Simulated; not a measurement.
Worked example: relaxation of cell and atoms of SnO (P4/nmm, 4 atoms in the cell).

Method: PBEsol, PAW files made with PBE (plane waves).

The change in words: atoms on their sites; basis.ecutwfc: 30.9 Ry → 21.7 Ry; relax: default → cell and atoms. Reference geometry:
```
SnO
1.0
    3.78100     0.00000     0.00000
    0.00000     3.78100     0.00000
    0.00000     0.00000     4.81580
Sn O
2 2
Cartesian
  1.89050   0.00000   3.71964
  0.00000   1.89050   1.14616
  1.89050   1.89050   0.00000
  0.00000   0.00000   0.00000
```

Reference input (self-consistent single point, DFT, PBEsol, plane waves, PAW files made with PBE): basis.ecutwfc = 30.9 Ry; kpoints.mp_grid.grid = 7 7 5; hamiltonian.xc = pbesol; hamiltonian.pseudopotentials = {kind: paw} (the program's default PAW files); scf.occupations.method = fermi_dirac; scf.occupations.width = 0.0015 Ry. This run's input differs from it in these lines:

Input:
```diff
@@ -7,3 +7,3 @@
   atoms:
-    - { symbol: Sn, position: [0.50000000, 0.00000000, 0.77238200] }
+    - { symbol: Sn, position: [0.50000000, 0.00000000, 0.76200000] }
     - { symbol: Sn, position: [0.00000000, 0.50000000, 0.23800000] }
@@ -12,3 +12,3 @@
 basis:
-  ecutwfc: 30.9 Ry
+  ecutwfc: 21.7 Ry
 kpoints:
@@ -20,2 +20,4 @@
   occupations: { method: fermi_dirac, width: 0.0015 Ry }
+relax:
+  cell: {}
 output:
```

Output, abridged:

```
   [... SCF lines of the steps left out ...]
relax step   1: F+E_penalty+E_count = -13020.72983820 eV  Δ(F+E_penalty+E_count) = +0.000e0 eV  max|allowed force component| = 2.364e-1 eV/Å  Δτ_max = 0.0000 Å  P = +1.118 GPa  Ω = 68.846 Å³  (8 SCF iters, dr2 threshold 1.00e-7 eV, accepted)
relax step   2: F+E_penalty+E_count = -13020.80333726 eV  Δ(F+E_penalty+E_count) = -7.350e-2 eV  max|allowed force component| = 1.397e-1 eV/Å  Δτ_max = 0.0367 Å  P = +0.749 GPa  Ω = 67.865 Å³  energy of the carried Pulay correction = +7.591e-2 eV  [...]
   [... lines left out ...]
relax step   7: F+E_penalty+E_count = -13020.73484394 eV  Δ(F+E_penalty+E_count) = +9.866e-4 eV  max|allowed force component| = 6.379e-5 eV/Å  Δτ_max = 0.0003 Å  P = +0.010 GPa  Ω = 68.870 Å³  energy of the carried Pulay correction = -9.911e-4 eV  [...]
relax step   8: F+E_penalty+E_count = -13020.73631999 eV  Δ(F+E_penalty+E_count) = -1.476e-3 eV  max|allowed force component| = 2.996e-4 eV/Å  Δτ_max = 0.0000 Å  P = +0.017 GPa  Ω = 68.870 Å³  stress off target by 2.05e-2 GPa  SCF on the basis [...]
basis re-selected at this cell: Δ(F+E_penalty+E_count) = -1.476e-3 eV, ΔP = +0.007 GPa vs the last step
the relaxation is at rest under the 16 symmetry operations that the run kept from its start: a minimum is not shown …
Free energy (F): -13020.736320 eV
Internal energy: -13020.736159 eV  (E = F + TS)
E sigma→0 (E₀):  -13020.736240 eV
Entropy (-TS):   -0.000161 eV (-0.040 meV/atom)
Fermi energy:    10.205392 eV
--- Forces (eV/Å), atoms counted from 1 ---
  atom   1  Sn    -0.00000000     0.00000000     0.00029964
   [... lines left out ...]
  cell:  # Å, volume = 68.8697 Å³
   [... lines left out ...]
    - [3.791815621502799, -1.8044850152299265e-35, 0.0]
    - [-1.8044850152299265e-35, 3.791815621502799, 0.0]
    - [0.0, 0.0, 4.789980973645372]
  atoms:
    - { symbol: Sn, position: [0.5, 0.0, 0.759018840216827] }
    - { symbol: Sn, position: [-5.372267226185963e-36, 0.5, 0.24098115978317314] }
    - { symbol: O, position: [0.5, 0.5, 1.8010750819975987e-19] }
    - { symbol: O, position: [3.780484344353085e-36, 0.0, 1.8010750819975987e-19] }
```

The run converged. 

Summary of the result:
```
Item                                                                                        Value
-----------------------------------------------  ------------------------------------------------
Free energy E − TS (on the zero of these files)                                    -13020.7363 eV
Gap on the k-point mesh                                                                   0.13 eV
Pressure                                                                                 0.02 GPa
Final cell                                       a = b = 3.792 Å, c = 4.790 Å, α = β = γ = 90.00°
Final volume per atom                                                                    17.22 Å³
Relaxation steps                                                                                8
```

The starting cell has typed, rounded lattice constants, without a prior relaxation at this level. Its lattice was rescaled by up to half a per cent. The relaxation keeps the symmetry of its start, so its end need not be a minimum. The program's pressure includes its estimate of the finite-basis (Pulay) stress. Without the estimate this run gives -12.27 GPa. The cutoff lies below the one recommended for these files.
